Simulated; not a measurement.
A set of related cells and their work function (top / bottom face where they differ).

Cell A: a slab of Ru (hcp, P6₃/mmc) cut along (0001), 54 atoms, hexagonal cell of 8.17 Å (57.7 Å²), symmetry P-3m1 within 0.02 Å, 10.6 Å thick under 16 Å of vacuum, in-plane vectors held at the crystal's; planes from bottom to top: Ru9 × 6; all atoms within 0.5 Å of the crystal's sites, so no reconstruction; spin state with PBE: run without spin, k-point mesh 5×5×1.
```yaml
crystal:
  lattice:
    - [8.16539, 0.00000, 0.00000]
    - [4.08269, 7.07143, 0.00000]
    - [0.00000, 0.00000, 26.77692]
  atoms:
    - { symbol: Ru, position: [0.88889, 0.22222, 0.30235] }
    - { symbol: Ru, position: [0.22222, 0.22222, 0.30235] }
    - { symbol: Ru, position: [0.55556, 0.22222, 0.30235] }
    - { symbol: Ru, position: [0.88889, 0.55556, 0.30235] }
    - { symbol: Ru, position: [0.22222, 0.55556, 0.30235] }
    - { symbol: Ru, position: [0.55556, 0.55556, 0.30235] }
    - { symbol: Ru, position: [0.88889, 0.88889, 0.30235] }
    - { symbol: Ru, position: [0.22222, 0.88889, 0.30235] }
    - { symbol: Ru, position: [0.55556, 0.88889, 0.30235] }
    - { symbol: Ru, position: [0.00000, 0.00000, 0.37934] }
    - { symbol: Ru, position: [0.33333, 0.00000, 0.37934] }
    - { symbol: Ru, position: [0.66667, 0.00000, 0.37934] }
    - { symbol: Ru, position: [0.00000, 0.33333, 0.37934] }
    - { symbol: Ru, position: [0.33333, 0.33333, 0.37934] }
    - { symbol: Ru, position: [0.66667, 0.33333, 0.37934] }
    - { symbol: Ru, position: [0.00000, 0.66667, 0.37934] }
    - { symbol: Ru, position: [0.33333, 0.66667, 0.37934] }
    - { symbol: Ru, position: [0.66667, 0.66667, 0.37934] }
    - { symbol: Ru, position: [0.88889, 0.22222, 0.45947] }
    - { symbol: Ru, position: [0.22222, 0.22222, 0.45947] }
    - { symbol: Ru, position: [0.55556, 0.22222, 0.45947] }
    - { symbol: Ru, position: [0.88889, 0.55556, 0.45947] }
    - { symbol: Ru, position: [0.22222, 0.55556, 0.45947] }
    - { symbol: Ru, position: [0.55556, 0.55556, 0.45947] }
    - { symbol: Ru, position: [0.88889, 0.88889, 0.45947] }
    - { symbol: Ru, position: [0.22222, 0.88889, 0.45947] }
    - { symbol: Ru, position: [0.55556, 0.88889, 0.45947] }
    - { symbol: Ru, position: [0.00000, 0.00000, 0.54053] }
    - { symbol: Ru, position: [0.33333, 0.00000, 0.54053] }
    - { symbol: Ru, position: [0.66667, 0.00000, 0.54053] }
    - { symbol: Ru, position: [0.00000, 0.33333, 0.54053] }
    - { symbol: Ru, position: [0.33333, 0.33333, 0.54053] }
    - { symbol: Ru, position: [0.66667, 0.33333, 0.54053] }
    - { symbol: Ru, position: [0.00000, 0.66667, 0.54053] }
    - { symbol: Ru, position: [0.33333, 0.66667, 0.54053] }
    - { symbol: Ru, position: [0.66667, 0.66667, 0.54053] }
    - { symbol: Ru, position: [0.88889, 0.22222, 0.62066] }
    - { symbol: Ru, position: [0.22222, 0.22222, 0.62066] }
    - { symbol: Ru, position: [0.55556, 0.22222, 0.62066] }
    - { symbol: Ru, position: [0.88889, 0.55556, 0.62066] }
    - { symbol: Ru, position: [0.22222, 0.55556, 0.62066] }
    - { symbol: Ru, position: [0.55556, 0.55556, 0.62066] }
    - { symbol: Ru, position: [0.88889, 0.88889, 0.62066] }
    - { symbol: Ru, position: [0.22222, 0.88889, 0.62066] }
    - { symbol: Ru, position: [0.55556, 0.88889, 0.62066] }
    - { symbol: Ru, position: [0.00000, 0.00000, 0.69765] }
    - { symbol: Ru, position: [0.33333, 0.00000, 0.69765] }
    - { symbol: Ru, position: [0.66667, 0.00000, 0.69765] }
    - { symbol: Ru, position: [0.00000, 0.33333, 0.69765] }
    - { symbol: Ru, position: [0.33333, 0.33333, 0.69765] }
    - { symbol: Ru, position: [0.66667, 0.33333, 0.69765] }
    - { symbol: Ru, position: [0.00000, 0.66667, 0.69765] }
    - { symbol: Ru, position: [0.33333, 0.66667, 0.69765] }
    - { symbol: Ru, position: [0.66667, 0.66667, 0.69765] }
```

Cell B: a slab of Ru (hcp, P6₃/mmc) cut along (0001), 55 atoms, hexagonal cell of 8.17 Å (57.7 Å²), symmetry P3m1 within 0.02 Å, 12.8 Å thick under 16 Å of vacuum, in-plane vectors held at the crystal's; planes from bottom to top: Ru9 × 6 | Sn; added, foreign or displaced atoms, above the top plane: Sn bound to 3 Ru at 2.73 Å; spin state with PBE: run without spin, k-point mesh 5×5×1.
```
Ru54Sn
1.0
    8.16539     0.00000     0.00000
    4.08269     7.07143     0.00000
    0.00000     0.00000    29.04204
Ru Sn
54 1
Direct
  0.88889   0.22222   0.27872
  0.22214   0.22233   0.27868
  0.55554   0.22233   0.27868
  0.88899   0.55547   0.27868
  0.22222   0.55556   0.27864
  0.55554   0.55547   0.27868
  0.88899   0.88887   0.27868
  0.22214   0.88887   0.27868
  0.55556   0.88889   0.27860
  0.00000   0.00000   0.34971
  0.33342   0.99996   0.34969
  0.66662   0.99996   0.34969
  0.00000   0.33334   0.34971
  0.33327   0.33346   0.34976
  0.66666   0.33334   0.34971
  0.00013   0.66660   0.34976
  0.33327   0.66660   0.34976
  0.66662   0.66675   0.34969
  0.88889   0.22222   0.42367
  0.22214   0.22239   0.42362
  0.55547   0.22239   0.42362
  0.88906   0.55547   0.42362
  0.22222   0.55556   0.42363
  0.55547   0.55547   0.42362
  0.88906   0.88880   0.42362
  0.22214   0.88880   0.42362
  0.55556   0.88889   0.42348
  0.00006   0.99989   0.49832
  0.33345   0.99994   0.49852
  0.66661   0.99994   0.49852
  0.00006   0.33339   0.49832
  0.33319   0.33361   0.49873
  0.66655   0.33339   0.49832
  0.00028   0.66653   0.49873
  0.33319   0.66653   0.49873
  0.66661   0.66679   0.49852
  0.88889   0.22222   0.57274
  0.22131   0.22204   0.57223
  0.55665   0.22204   0.57223
  0.88871   0.55464   0.57223
  0.22222   0.55556   0.57270
  0.55665   0.55464   0.57223
  0.88871   0.88998   0.57223
  0.22131   0.88998   0.57223
  0.55556   0.88889   0.57233
  0.99984   0.00031   0.64360
  0.33382   0.99975   0.64343
  0.66642   0.99975   0.64343
  0.99984   0.33318   0.64360
  0.33693   0.32614   0.64405
  0.66698   0.33318   0.64360
  0.99281   0.67026   0.64405
  0.33693   0.67026   0.64405
  0.66642   0.66716   0.64343
  0.22222   0.55556   0.71958
```

All numbers come from an electronic-structure code, plane waves with PAW, its PAW set soft_1, cutoff 420 eV, 500 eV for r2SCAN. The structures are at rest with PBE, within the held lattices; other levels are single points on them. Neutral cells; Fermi-Dirac smearing of at most 0.10 eV in the solids, energies taken to zero width. The lattices are those relaxed with PBE, so at other levels the solids can be strained, which adds to the spread. Larger cells are relaxed from a start prepared with the learned potential CHGNet, on a coarser mesh till forces fall under 0.03 eV/Å, which some starts already meet. No structure search was made; lower ones may exist. Spin-orbit coupling is left out. Values are for these cell sizes. A dispersion term ran beside these levels; it doesn't touch the electrons. Vacuum level less Fermi level; the slabs are metallic.

Task: What does r2SCAN give for the work function (top / bottom face where they differ) of each cell (eV)?

Result: 
| cell | r2SCAN |
|---|---|
| A | 5.00 |
| B | 4.77 / 5.00 |

With r2SCAN the top face's value of A exceeds that of B by 0.23 eV.

Task: And at the other levels?

Result: 
```
system          PBE
------  -----------
A              4.99
B       4.66 / 4.99
```

With PBE the top face's value of A exceeds that of B by 0.33 eV.
